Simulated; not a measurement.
A structure of RuTa (1 0 0) on wurtzite AlN (1 0 0) (film strained to the substrate, started from cuts of the bulks and a machine-learned relaxation; slabs Al20N20 and Ta9Ru9, both of the bulk composition) off equilibrium:

```yaml
crystal:
  lattice:
    - [10.03632, 0.00000, 0.00114]
    - [0.00000, 3.13025, 0.06156]
    - [3.34844, 1.79329, 23.83956]
  atoms:
    - { symbol: Al, position: [0.22001, 0.58273, 0.07933] }
    - { symbol: Al, position: [0.72204, 0.57957, 0.08261] }
    - { symbol: Al, position: [0.49353, 0.10379, 0.04816] }
    - { symbol: Al, position: [0.98337, 0.11282, 0.04303] }
    - { symbol: N, position: [0.40855, 0.57672, 0.08383] }
    - { symbol: N, position: [0.91442, 0.58164, 0.08337] }
    - { symbol: N, position: [0.17130, 0.11204, 0.04362] }
    - { symbol: N, position: [0.67307, 0.10240, 0.05136] }
    - { symbol: Al, position: [0.18564, 0.98782, 0.19512] }
    - { symbol: Al, position: [0.68474, 0.98658, 0.19692] }
    - { symbol: Al, position: [0.44794, 0.51423, 0.15944] }
    - { symbol: Al, position: [0.94858, 0.51537, 0.15873] }
    - { symbol: N, position: [0.37456, 0.98623, 0.19732] }
    - { symbol: N, position: [0.87553, 0.98752, 0.19664] }
    - { symbol: N, position: [0.13842, 0.51544, 0.15763] }
    - { symbol: N, position: [0.63648, 0.51309, 0.16064] }
    - { symbol: Al, position: [0.14878, 0.40130, 0.30847] }
    - { symbol: Al, position: [0.64777, 0.40014, 0.31016] }
    - { symbol: Al, position: [0.41010, 0.92700, 0.27303] }
    - { symbol: Al, position: [0.91043, 0.92811, 0.27203] }
    - { symbol: N, position: [0.33737, 0.39879, 0.31167] }
    - { symbol: N, position: [0.83758, 0.40009, 0.31043] }
    - { symbol: N, position: [0.10042, 0.92823, 0.27163] }
    - { symbol: N, position: [0.59932, 0.92691, 0.27348] }
    - { symbol: Al, position: [0.11434, 0.81775, 0.42092] }
    - { symbol: Al, position: [0.61050, 0.81634, 0.42353] }
    - { symbol: Al, position: [0.37391, 0.34095, 0.38715] }
    - { symbol: Al, position: [0.87366, 0.34294, 0.38538] }
    - { symbol: N, position: [0.30225, 0.81192, 0.42654] }
    - { symbol: N, position: [0.80046, 0.81452, 0.42419] }
    - { symbol: N, position: [0.06434, 0.34368, 0.38506] }
    - { symbol: N, position: [0.56320, 0.34266, 0.38694] }
    - { symbol: Al, position: [0.06887, 0.23996, 0.53269] }
    - { symbol: Al, position: [0.58074, 0.23841, 0.53790] }
    - { symbol: Al, position: [0.33068, 0.75103, 0.50425] }
    - { symbol: Al, position: [0.83502, 0.75467, 0.49987] }
    - { symbol: N, position: [0.25296, 0.22390, 0.53956] }
    - { symbol: N, position: [0.76987, 0.22745, 0.53738] }
    - { symbol: N, position: [0.02428, 0.76330, 0.49613] }
    - { symbol: N, position: [0.52329, 0.76300, 0.50012] }
    - { symbol: Ta, position: [0.17327, 0.07966, 0.63313] }
    - { symbol: Ta, position: [0.48653, 0.97643, 0.64561] }
    - { symbol: Ta, position: [0.81513, 0.09839, 0.62820] }
    - { symbol: Ru, position: [0.97339, 0.53426, 0.68463] }
    - { symbol: Ru, position: [0.29471, 0.49352, 0.70160] }
    - { symbol: Ru, position: [0.65099, 0.50469, 0.69724] }
    - { symbol: Ta, position: [0.10397, 0.93934, 0.76129] }
    - { symbol: Ta, position: [0.45230, 0.98452, 0.76688] }
    - { symbol: Ta, position: [0.79481, 0.94134, 0.75957] }
    - { symbol: Ru, position: [0.92312, 0.38776, 0.82547] }
    - { symbol: Ru, position: [0.25224, 0.39769, 0.82356] }
    - { symbol: Ru, position: [0.61224, 0.39123, 0.82304] }
    - { symbol: Ta, position: [0.07536, 0.83276, 0.89469] }
    - { symbol: Ta, position: [0.40148, 0.82082, 0.89142] }
    - { symbol: Ta, position: [0.73901, 0.83690, 0.89538] }
    - { symbol: Ru, position: [0.90125, 0.27905, 0.94835] }
    - { symbol: Ru, position: [0.21687, 0.25014, 0.95147] }
    - { symbol: Ru, position: [0.54096, 0.28538, 0.94442] }
```

Level of theory: PBE (plane waves to 420 eV, PAW). No spin–orbit coupling; the runs are not spin-polarised. Its k-point mesh 3×8×1, Fermi–Dirac width 0.05 eV.

Problem. What forces act on the atoms (eV/Å, in the order given), and what is the pressure?

Solution. 
```json
[
 {"atom": "Al1", "Fx": "0.198", "Fy": "0.101", "Fz": "-0.090"},
 {"atom": "Al2", "Fx": "0.685", "Fy": "-0.046", "Fz": "0.126"},
 {"atom": "Al3", "Fx": "-1.273", "Fy": "-0.291", "Fz": "0.865"},
 {"atom": "Al4", "Fx": "0.287", "Fy": "-0.276", "Fz": "0.837"},
 {"atom": "N5", "Fx": "0.415", "Fy": "0.084", "Fz": "-0.283"},
 {"atom": "N6", "Fx": "-0.360", "Fy": "0.064", "Fz": "-0.338"},
 {"atom": "N7", "Fx": "0.098", "Fy": "0.045", "Fz": "-0.640"},
 {"atom": "N8", "Fx": "0.211", "Fy": "0.148", "Fz": "-0.684"},
 {"atom": "Al9", "Fx": "-0.079", "Fy": "0.008", "Fz": "-0.112"},
 {"atom": "Al10", "Fx": "-0.022", "Fy": "0.002", "Fz": "-0.009"},
 {"atom": "Al11", "Fx": "-0.229", "Fy": "0.011", "Fz": "-0.044"},
 {"atom": "Al12", "Fx": "-0.021", "Fy": "0.024", "Fz": "-0.127"},
 {"atom": "N13", "Fx": "0.134", "Fy": "0.019", "Fz": "0.110"},
 {"atom": "N14", "Fx": "-0.002", "Fy": "0.011", "Fz": "0.101"},
 {"atom": "N15", "Fx": "0.073", "Fy": "0.042", "Fz": "-0.047"},
 {"atom": "N16", "Fx": "0.167", "Fy": "0.052", "Fz": "-0.165"},
 {"atom": "Al17", "Fx": "-0.085", "Fy": "-0.001", "Fz": "0.185"},
 {"atom": "Al18", "Fx": "-0.110", "Fy": "0.004", "Fz": "0.159"},
 {"atom": "Al19", "Fx": "-0.121", "Fy": "0.016", "Fz": "-0.067"},
 {"atom": "Al20", "Fx": "-0.107", "Fy": "0.015", "Fz": "-0.043"},
 {"atom": "N21", "Fx": "0.110", "Fy": "0.005", "Fz": "-0.113"},
 {"atom": "N22", "Fx": "0.131", "Fy": "0.005", "Fz": "-0.104"},
 {"atom": "N23", "Fx": "0.105", "Fy": "0.007", "Fz": "-0.019"},
 {"atom": "N24", "Fx": "0.171", "Fy": "0.010", "Fz": "-0.059"},
 {"atom": "Al25", "Fx": "-0.071", "Fy": "-0.009", "Fz": "0.216"},
 {"atom": "Al26", "Fx": "-0.112", "Fy": "0.015", "Fz": "0.141"},
 {"atom": "Al27", "Fx": "-0.103", "Fy": "0.003", "Fz": "0.215"},
 {"atom": "Al28", "Fx": "-0.107", "Fy": "-0.001", "Fz": "0.275"},
 {"atom": "N29", "Fx": "-0.105", "Fy": "0.000", "Fz": "-0.142"},
 {"atom": "N30", "Fx": "-0.019", "Fy": "-0.013", "Fz": "-0.061"},
 {"atom": "N31", "Fx": "0.038", "Fy": "0.004", "Fz": "-0.230"},
 {"atom": "N32", "Fx": "0.103", "Fy": "0.014", "Fz": "-0.257"},
 {"atom": "Al33", "Fx": "-0.633", "Fy": "-0.083", "Fz": "-0.289"},
 {"atom": "Al34", "Fx": "-0.548", "Fy": "0.378", "Fz": "-0.530"},
 {"atom": "Al35", "Fx": "0.374", "Fy": "-0.021", "Fz": "-0.323"},
 {"atom": "Al36", "Fx": "0.256", "Fy": "0.052", "Fz": "-0.511"},
 {"atom": "N37", "Fx": "-0.242", "Fy": "-0.142", "Fz": "1.497"},
 {"atom": "N38", "Fx": "0.609", "Fy": "-0.192", "Fz": "1.257"},
 {"atom": "N39", "Fx": "0.129", "Fy": "0.021", "Fz": "0.218"},
 {"atom": "N40", "Fx": "0.426", "Fy": "0.019", "Fz": "0.230"},
 {"atom": "Ta41", "Fx": "0.505", "Fy": "0.094", "Fz": "-1.357"},
 {"atom": "Ta42", "Fx": "-0.232", "Fy": "0.016", "Fz": "1.040"},
 {"atom": "Ta43", "Fx": "-0.315", "Fy": "0.020", "Fz": "-1.635"},
 {"atom": "Ru44", "Fx": "-0.066", "Fy": "-0.159", "Fz": "0.120"},
 {"atom": "Ru45", "Fx": "-0.441", "Fy": "-0.131", "Fz": "-0.411"},
 {"atom": "Ru46", "Fx": "0.502", "Fy": "0.000", "Fz": "-0.063"},
 {"atom": "Ta47", "Fx": "0.360", "Fy": "0.195", "Fz": "0.090"},
 {"atom": "Ta48", "Fx": "-0.148", "Fy": "-0.494", "Fz": "-0.756"},
 {"atom": "Ta49", "Fx": "-0.312", "Fy": "0.166", "Fz": "0.173"},
 {"atom": "Ru50", "Fx": "0.119", "Fy": "-0.009", "Fz": "0.051"},
 {"atom": "Ru51", "Fx": "-0.435", "Fy": "-0.029", "Fz": "0.268"},
 {"atom": "Ru52", "Fx": "0.524", "Fy": "0.168", "Fz": "0.013"},
 {"atom": "Ta53", "Fx": "0.275", "Fy": "-0.235", "Fz": "0.493"},
 {"atom": "Ta54", "Fx": "-0.378", "Fy": "0.028", "Fz": "0.444"},
 {"atom": "Ta55", "Fx": "-0.116", "Fy": "0.126", "Fz": "0.695"},
 {"atom": "Ru56", "Fx": "-1.237", "Fy": "0.062", "Fz": "-0.397"},
 {"atom": "Ru57", "Fx": "0.104", "Fy": "0.075", "Fz": "0.631"},
 {"atom": "Ru58", "Fx": "0.922", "Fy": "0.001", "Fz": "-0.540"}
]
```

Pressure: -1.43 GPa.
